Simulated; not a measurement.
Start of a relaxation of bcc Ta (1 1 1) on antifluorite Mg2Si (1 1 1) (film strained to the substrate, started from cuts of the bulks and a machine-learned relaxation; slabs Mg8Si4 and Ta10, which can lie off the formulas), prepared with a machine-learned potential:

```xyz
22
Lattice="4.4995 0.0000 0.0042 -2.2497 3.8967 -0.1279 -0.1198 0.6927 24.7139" Properties=species:S:1:pos:R:3 pbc="T T T"
Mg     2.8549     0.5932     0.5203
Mg     0.5478     1.9643     2.3359
Mg     2.6071     3.4117     4.2818
Mg     2.5728     0.8860     6.2029
Mg     0.3135     2.2287     7.9389
Mg     2.5875     3.5590     9.7266
Mg     2.6741     0.9360    11.7972
Mg     0.4657     2.2634    13.6073
Si     2.8127     3.2369     1.6233
Si     0.3443     2.1452     5.1878
Si     2.5759     0.9477     8.9378
Si     2.6863     3.5458    12.3928
Ta     2.7517     1.0141    15.9056
Ta    -1.7509     3.5873    14.9651
Ta    -1.7423     3.6686    17.8383
Ta     0.5060     2.3404    16.8353
Ta     0.5158     2.4275    19.9191
Ta     2.7615     1.1007    18.9351
Ta     2.7648     1.1862    22.0161
Ta    -1.7309     3.7529    20.8814
Ta    -1.7416     3.8426    23.7533
Ta     0.5118     2.5151    22.9464
```

The numbers are results of PBE (plane waves to 420 eV, PAW), not measurements. No spin–orbit coupling; the runs are not spin-polarised. Its k-point mesh 8×8×1, Fermi–Dirac width 0.05 eV.

Held fixed: cell quantities a, b, gamma; free forces relaxed under 0.04 eV/Å.

Task: What does it relax into, and how much energy is released?

Result: The energy falls by 0.186 eV, and the end has space group Cm.

```xyz
22
Lattice="4.4995 0.0003 0.0128 -2.2497 3.8968 -0.1239 -0.0722 0.7487 24.7956" Properties=species:S:1:pos:R:3 pbc="T T T"
Mg     2.7711     0.6276     0.5229
Mg     0.5125     1.9867     2.4461
Mg     2.7540     3.3437     4.2853
Mg     2.7477     0.8014     6.1993
Mg     0.4917     2.1561     7.9952
Mg     2.7368     3.5099     9.7978
Mg     2.7351     0.9673    11.7484
Mg     0.4829     2.3232    13.6713
Si     2.7657     3.2598     1.5581
Si     0.5011     2.0723     5.2324
Si     2.7389     0.8849     8.9621
Si     2.7337     3.5901    12.5249
Ta     2.7300     1.0927    16.0314
Ta    -1.7688     3.6665    15.1256
Ta    -1.7738     3.7509    17.9599
Ta     0.4786     2.4185    16.8898
Ta     0.4707     2.5115    19.9704
Ta     2.7232     1.1825    19.0195
Ta     2.7132     1.2764    22.1001
Ta    -1.7823     3.8399    20.8932
Ta    -1.7940     3.9273    23.7274
Ta     0.4598     2.6030    22.9584
```
